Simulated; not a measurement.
## Zr, response to strain

Base system: Zr in the hcp (Mg type) structure (space group P6_3/mmc, No. 194; a = 3.2308 Å, c = 5.1793 Å; relaxed with 0.1 eV smearing). Axes: x lies along a and z along c of the hexagonal cell.

Strains are applied to the cell and any free atomic positions relax; under biaxial strain the out-of-plane vector relaxes too; under stress the whole cell relaxes.

Computed with PBE (PAW; 420 eV plane waves; spin-orbit coupling left out), earlier PAW set.

Notes on the quantities. pressure: mean of the normal stresses, compression positive.

```csv
case,shortest interatomic distance,pressure,space group
base,3.191 Å,0.0 GPa,P6_3/mmc (No. 194)
"biaxial strain −2.39 %, plane normal [001], relaxed out of plane",3.154 Å,2.4 GPa,P6_3/mmc (No. 194)
"biaxial strain −0.35 %, plane normal [001], relaxed out of plane",3.194 Å,0.4 GPa,P6_3/mmc (No. 194)
"biaxial strain +0.84 %, plane normal [001], relaxed out of plane",(withheld),-0.9 GPa,P6_3/mmc (No. 194)
"biaxial strain +4.98 %, plane normal [001], relaxed out of plane",3.168 Å,-4.4 GPa,P6_3/mmc (No. 194)
isotropic strain +5.33 %,3.362 Å,-11.1 GPa,P6_3/mmc (No. 194)
uniaxial strain ε_xx = −0.83 %,(withheld),0.8 GPa,Cmcm (No. 63)
uniaxial strain ε_xx = −0.25 %,(withheld),0.2 GPa,Cmcm (No. 63)
tensor shear ε_yz = −0.96 %,3.162 Å,0.0 GPa,C2/m (No. 12)
"uniaxial stress, 3 GPa compression along x",3.132 Å,–,Cmcm (No. 63)
```

### Question
Some entries are withheld; estimate them.

### Answer

- biaxial strain +0.84 %, plane normal [001], relaxed out of plane, shortest interatomic distance: 3.187 Å
- uniaxial strain ε_xx = −0.83 %, shortest interatomic distance: 3.182 Å
- uniaxial strain ε_xx = −0.25 %, shortest interatomic distance: 3.189 Å

Beyond what the load breaks, stability against distortions was not tested. The final runs are not spin-polarised.
